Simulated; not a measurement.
For ZrO₂ (Pnma, No. 62, 12 atoms in the cell; start mp-963; the cotunnite-type high-pressure phase, here at zero pressure; the stable phase at ambient conditions is monoclinic baddeleyite), PBE-D4 (plane waves, PAW) gives:

| Item | Result |
|---|---|
| equilibrium volume per atom | 10.13 Å³/atom |
| formation enthalpy | -3.455 eV/atom |

Problem. What does r²SCAN+rVV10 (plane waves, PAW) give for the same quantities?

Solution. 
- equilibrium volume per atom: 10.03 Å³/atom (decreases by 1.0 %)
- formation enthalpy: -3.743 eV/atom (moves by -0.288 eV/atom)

Changes are worked out from the printed values.

Unless a cell is named, each level is at its own relaxed cell (PBE-D4 10.13, r²SCAN+rVV10 10.03 Å³/atom).

Caveats: the relaxation could not lower the start's symmetry, so the cell can be a saddle point above a distorted one (PBE-D4, r²SCAN+rVV10). The program's density-functional and Hartree–Fock values are scalar-relativistic unless marked +SOC, with PAW data made under PBE.

A start named mp-… is a Materials Project structure, which need not be a measured phase.
